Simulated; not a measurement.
## Input and output of a self-consistent single point for a sheet of TiSe2 (3 atoms in the cell) (unnamed code)

Level of theory: PBE, PAW files (plane waves; the unnamed code).

Input as run:

Unnamed-code input:
```yaml
crystal:
  lattice:
    - [3.616017, 0.000000, 0.000000]
    - [-1.808009, 3.131563, 0.000000]
    - [0.000000, 0.000000, 16.940023]
  atoms:
    - { symbol: Ti, position_ang: [0.063595, 0.007497, 8.421614] }
    - { symbol: Se, position_ang: [0.067643, 2.034323, 9.949587] }
    - { symbol: Se, position_ang: [1.676772, 1.089746, 7.038834] }
basis:
  ecutwfc: 420.0
kpoints:
  mp_grid: { grid: [6, 6, 1] }
hamiltonian:
  xc: pbe
  pseudopotentials: { paw: { folder: ./paw }, kind: paw }
scf:
  occupations: { method: gaussian, width: 0.05 }
output:
  forces: true
  eigenvalues: true
  stress: true
```

The program printed (abridged):

```
WARN dft: RAYON_NUM_THREADS=1 ignored (pool sized by the plan → 1); use --threads N
Pseudopotentials: kind: paw
Pseudopotential: Ti, paw, valence charge 12
Pseudopotential: Se, paw, valence charge 16
Crystal: 3 atoms, lattice volume = 191.825 Å³
Basis set: ecut = 420 eV, 3705 PW (Γ), exchange–correlation on 50×50×240 points (8 copies of the dense FFT grid, shifted against one another)
Bands: 27, of which v1, the nominal top of the filled ones, is band 22 counted from 1 (21 counted from 0)
Symmetry: 1 space group operations
Space group: P1 (ITA 1), of the structure as read, at distance tolerance 5.8e-5 Å
k-points: 20 of 36 (time reversal used)
Initial density: superposition of atomic densities (neutral atoms: chi_scale 0, normalization atom)
Initial wavefunctions: pseudopotential atomic-orbital guess
Eigensolver: davidson
Functional: x = pbe(κ = 0.804, μ = 0.2195149727645171), c = pbe(β = 0.06672455060314922)
SCF iter   1: F=—  HF=-13441.549893 eV  |F-HF|=—  |Δ(HF+E_count)|=         —  Δρ=3.19e-2  dr2=2.44e0  ethr=3.10e-3  ⟨swp⟩=8.2  Hψ=2561  notcnv=0
all-band conjugate gradients solve this SCF's bands
preconditioner: auto → Resta (q_TF=auto, 2.135 Å⁻¹)
SCF iter   2: F=—  HF=-13441.399194 eV  |F-HF|=—  |Δ(HF+E_count)|=   1.51e-1  Δρ=3.00e-2  dr2=3.79e0  ethr=3.10e-3  ⟨swp⟩=3.0  Hψ=1093  notcnv=0  defer=19
preconditioner: auto → LDOS
SCF iter   3: F=—  HF=-13441.034689 eV  |F-HF|=—  |Δ(HF+E_count)|=   3.65e-1  Δρ=8.59e-3  dr2=2.61e-1  ethr=3.10e-3  ⟨swp⟩=3.1  Hψ=761  notcnv=0  defer=19
SCF iter   4: F=—  HF=-13441.006190 eV  |F-HF|=—  |Δ(HF+E_count)|=   2.85e-2  Δρ=3.06e-3  dr2=2.18e-2  ethr=5.93e-4  ⟨swp⟩=2.2  Hψ=831  notcnv=0  defer=15
SCF iter   5: F=—  HF=-13441.004101 eV  |F-HF|=—  |Δ(HF+E_count)|=   2.09e-3  Δρ=4.52e-4  dr2=6.75e-4  ethr=4.95e-5  ⟨swp⟩=2.0  Hψ=758  notcnv=0  defer=15
SCF iter   6: F=—  HF=-13441.004165 eV  |F-HF|=—  |Δ(HF+E_count)|=   6.41e-5  Δρ=2.07e-4  dr2=1.11e-4  ethr=1.54e-6  ⟨swp⟩=2.2  Hψ=667  notcnv=0  defer=15
SCF iter   7: F=—  HF=-13441.004178 eV  |F-HF|=—  |Δ(HF+E_count)|=   1.34e-5  Δρ=3.83e-5  dr2=3.37e-6  ethr=2.53e-7  ⟨swp⟩=2.0  Hψ=672  notcnv=0  defer=15
SCF iter   8: F=—  HF=-13441.004204 eV  |F-HF|=—  |Δ(HF+E_count)|=   2.56e-5  Δρ=9.03e-6  dr2=1.98e-7  ethr=7.65e-9  ⟨swp⟩=3.1  Hψ=979  notcnv=0  defer=15
SCF iter   9: F=-13441.004204 eV  HF=-13441.004204 eV  |F-HF|=2.24e-8  |Δ(HF+E_count)|=   2.15e-7  Δρ=2.57e-6  dr2=1.19e-8  ethr=2.27e-10  ⟨swp⟩=10.3  Hψ=2428  notcnv=0
SCF 1 converged in 9 iterations: F = -13441.004204 eV  dr2 = 1.19e-8
SCF converged after 9 iterations
Free energy (F): -13441.004204 eV
Harris-Foulkes:  -13441.004204 eV  (|F-HF|=2.24e-8)
Internal energy: -13441.002889 eV  (E = F + TS)
E sigma→0 (E₀):  -13441.003546 eV
Entropy (-TS):   -0.001316 eV (-0.439 meV/atom)
Fermi energy:    -0.375064 eV
--- Per-component energies (eV) ---
  E_band       = -1362.711563
  E_kinetic    = 501.492299
  E_local      = -29257.743681  (includes V_loc(G=0)·N_el)
  E_nonlocal   = -649.565797
  E_hartree    = 14458.938177
  E_xc         = -287.048621
  E_vxc        = -327.040296  (∫ρ·V_xc dr)
  E_paw        = -5300.968584  (= ΣΔE_a)
  E_vpaw       = -547.726331  (= ΣTr[D̂ρ^β])
  E_aug_tail   = -0.000832  (compensation charges beyond the density's cutoff)
  E_ewald      = 7093.894151
  E_smearing   = -0.001316  (= −TS)
  E_closure    = -0.000000  (closes the sum)
  Σ components = -13441.004204   (vs F -13441.004204, Δ=0.00e0)
--- Forces (eV/Å), atoms counted from 1 ---
  atom   1  Ti    -0.27612079    -0.11486437     1.05125848
  atom   2  Se    -0.52178849     0.25528103     0.24040140
  atom   3  Se     0.79791047    -0.14041407    -1.29167096
  max |Σ_I F_I| component: 1.11e-5 eV/Å
--- Stress (GPa, compression-positive) ---
        0.118350       0.711267      -1.587432
        0.711267       0.543585       0.487959
       -1.587432       0.487959       1.798263
  P = ⅓ Tr σ = 0.8201 GPa (8.201 kbar)
  The stress holds the Pulay correction. Without it, at fixed plane waves, as pw.x and ABINIT print it: P = 0.8125 GPa
--- Band table (eV; the first three rows and the last of 20) ---
  k-point 0: bands = ["-58.1114", "-47.7175", "-47.7076", "-47.6953", "-47.6822", "-47.6726", "-47.4868", "-47.4838", "-47.4613", "-47.4564", "-47.4464", "-34.3626", "-34.3392", "-34.3242", "-14.0820", "-12.9133", "-4.7926", "-3.1302", "-2.9229", [...]
  k-point 1: bands = ["-58.1101", "-47.7174", "-47.7074", "-47.6954", "-47.6820", "-47.6723", "-47.4866", "-47.4837", "-47.4614", "-47.4564", "-47.4462", "-34.3592", "-34.3508", "-34.3353", "-13.8217", "-12.8247", "-4.4701", "-3.7078", "-2.9031", [...]
  k-point 2: bands = ["-58.1076", "-47.7172", "-47.7070", "-47.6955", "-47.6817", "-47.6719", "-47.4862", "-47.4834", "-47.4614", "-47.4564", "-47.4459", "-34.3876", "-34.3501", "-34.3456", "-13.2257", "-12.6297", "-4.6960", "-4.0915", "-3.4058", [...]
  k-point 19: bands = ["-58.1064", "-47.7169", "-47.7066", "-47.6949", "-47.6823", "-47.6725", "-47.4866", "-47.4825", "-47.4614", "-47.4565", "-47.4460", "-34.4091", "-34.3480", "-34.3397", "-12.9181", "-12.4680", "-5.3847", "-4.4804", "-3.1853", [...]
```

The run converged in 9 iterations.

The starting cell was generated: these elements placed on a structure prototype, without a prior relaxation; it need not be a known phase or ordering of this composition. Its atoms were displaced at random. Spin polarisation is off, so a magnetic state, if there is one, cannot be reached. Forces in this geometry exceed 1 eV/Å.
